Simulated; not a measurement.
The reference is CsSnI₃ in the cubic perovskite structure (space group Pm-3m, No. 221; a = 6.271 Å). Axes: x, y, z lie along the cube axes.

All numbers come from PBE (PAW, no SOC).

Before the change:

| Quantity | Result |
|---|---|
| Band gap | 0.45 eV |
| Volume per atom | 49.33 Å³ |

It is then changed as follows: compressive biaxial strain of 1.00 % in the plane normal to [111], as in epitaxy on a mismatched substrate; the out-of-plane cell vector and the atoms relax.

### Question
What does the calculation give for the band gap after the change?

### Answer
The band gap shrinks by 0.03 eV (0.45 eV → 0.42 eV).

### Question
Predict the new volume per atom.

### Answer
The volume per atom shrinks by 0.17 Å³ (49.33 Å³ → 49.16 Å³).

Spin-orbit coupling, missing from the scalar runs, can matter with I. Stability against distortions was not tested. Many cubic perovskites are stable only at high temperature; tilts and polar distortions were not tested.
